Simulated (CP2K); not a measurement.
# Short convergence ladders for Sc₃SnB (P4mm, 5 atoms in the cell)

```xyz
5
Lattice="4.6400 0.0000 0.0000 0.0000 4.6400 0.0000 0.0000 0.0000 4.6400" Properties=species:S:1:pos:R:3 pbc="T T T"
Sc     2.3200     0.0000     2.3200
Sc     0.0500     2.3200     2.3200
Sc     2.3200     2.3200     0.0000
Sn     0.0000     0.0000     0.0000
B      2.3200     2.3200     2.3200
```

Base method: PBEsol, GPW, DZVP-MOLOPT-SR-GTH basis, GTH-PBE potentials (GTH_POTENTIALS) run with CP2K.

Base settings: CUTOFF = 600 Ry; REL_CUTOFF = 50 Ry; SMEAR/METHOD = FERMI_DIRAC; ELECTRONIC_TEMPERATURE = 1160.45 K; KPOINTS/SCHEME = MONKHORST-PACK 3 3 3; XC_FUNCTIONAL = PBE:PBESOL; Sc/BASIS_SET = DZVP-MOLOPT-SR-GTH; Sc/POTENTIAL = GTH-PBE-q11; Sn/BASIS_SET = DZVP-MOLOPT-SR-GTH; Sn/POTENTIAL = GTH-PBE-q4.

Core times come from one kind of shared machine, to one figure; runs under 30 s give none.

**The cutoff of the density grid**

The second cell is the first with its lattice scaled by 0.98.

The mesh stays at the base's, so the ladder's end is converged at best in this setting alone.

Only quantities that move along the ladder and can be compared are tabulated.

| CUTOFF | free energy less the last step's (meV/atom) | energy of the compressed cell less the first (meV/atom) | pressure (GPa) | largest difference of a force vector from the last step's (eV/Å) | core time / last (rough) |
|---|---|---|---|---|---|
| 270 Ry | -1.58 | 15.68 | -0.59 | 0.014 | 0.9 |
| 330 Ry | -0.31 | 15.11 | -0.67 | 0.015 | 0.8 |
| 420 Ry | -0.16 | 15.23 | -0.65 | 0.012 | 0.8 |
| 600 Ry | 0.03 | 15.14 | -0.66 | 0.002 | 0.7 |
| 720 Ry | 0.00 | 15.16 | -0.66 | 0.000 | 1.0 |
| 1440 Ry | 0.00 | 15.15 | -0.66 | 0.000 | 1 |

Coarsest CUTOFF that holds the forces within 0.005 eV/Å of the last step, with all finer ones: 600 Ry; the step before is off by 0.012 eV/Å.

Coarsest CUTOFF that holds the pressure within 0.05 GPa of the last step, with all finer ones: 330 Ry; the step before is off by 0.07 GPa.

Coarsest CUTOFF that holds the free energy within 0.5 meV/atom of the last step, with all finer ones: 330 Ry; the step before is off by 1.6 meV/atom.

The energy difference between the two cells stays within 1 meV/atom of the last step's from 270 Ry on, the total only from 330 Ry on: much of the error is common to both cells and cancels.

**The setting basis**

Level: DFT PBEsol, GPW, TZV2P-MOLOPT-PBE-GTH basis, GTH-PBE potentials (POTENTIAL_UZH).

Moved along: Sc/BASIS_SET, Sn/BASIS_SET, B/BASIS_SET, ADDED_MOS, Sn/POTENTIAL.

The second cell is the first with its lattice scaled by 0.98.

The mesh stays at the base's, so the ladder's end is converged at best in this setting alone.

The sets are ordered by size and need not be nested. The SZV and SR sets go with a 4-electron potential for Sn (q4), the PBE sets with a 14-electron one (q14) that also treats the filled d shell as valence. Steps between the two kinds thus change the potential as well as the basis.

Only quantities that move along the ladder and can be compared are tabulated.

| basis (functions) | energy of the compressed cell less the first (meV/atom) | pressure (GPa) | largest difference of a force vector from the last step's (eV/Å) | core time / last (rough) |
|---|---|---|---|---|
| SZV-MOLOPT-SR-GTH (38) | -22.31 | -5.58 | 0.245 | – |
| DZVP-MOLOPT-SR-GTH (104) | 15.14 | -0.66 | 0.008 | 0.3 |
| DZVP-MOLOPT-PBE-GTH-q11; DZVP-MOLOPT-PBE-GTH-q14; DZVP-MOLOPT-PBE-GTH-q3 (116) | 5.92 | -1.82 | 0.010 | 0.7 |
| TZVP-MOLOPT-SR-GTH (139) | 15.89 | -0.60 | 0.008 | 0.6 |
| TZVP-MOLOPT-PBE-GTH-q11; TZVP-MOLOPT-PBE-GTH-q14; TZVP-MOLOPT-PBE-GTH-q3 (156) | 5.74 | -1.85 | 0.001 | 0.6 |
| TZV2P-MOLOPT-SR-GTH (170) | 15.91 | -0.59 | 0.007 | 0.5 |
| TZV2P-MOLOPT-PBE-GTH-q11; TZV2P-MOLOPT-PBE-GTH-q14; TZV2P-MOLOPT-PBE-GTH-q3 (196) | 5.60 | -1.87 | 0.000 | 1 |

Coarsest basis (functions) that holds the forces within 0.02 eV/Å of the last step, with all finer ones: DZVP-MOLOPT-SR-GTH (104), at about 0.3 of the last step's time; the step before is off by 0.24 eV/Å.

The last two steps differ by 1.3 GPa in pressure, but they also differ in the Sn potential. From the DZVP to the TZV2P set, the pressure only goes from -0.66 to -0.59 GPa with the 4-electron potential, and from -1.82 to -1.87 GPa with the 14-electron one.

Likewise, the energy of the compressed cell less the first differs by 10 meV/atom between the last two steps, but from the DZVP to the TZV2P set it only goes from 15.14 to 15.91 meV/atom with the 4-electron potential, and from 5.92 to 5.60 meV/atom with the 14-electron one. These jumps therefore don't show a basis that is far from converged.

On the base run: the starting cell comes from a database of computed structures (which also holds hypothetical and non-ambient phases and stackings), without a prior relaxation at this level. Its lattice was rescaled by up to half a per cent. One Sc atom was moved a little off its site on purpose, which alone lowers the symmetry to P4mm; the undisplaced crystal is a cubic antiperovskite (Pm-3m). Values carry the incompleteness of an atom-centred basis. The potentials were made for another functional than the one used. Without a gap this mesh is coarse (it stands for a supercell whose shortest vector is 14 Å).

Left out of this page: 2 runs of the series outside the window shown, repeating another row's setting, or not comparable.
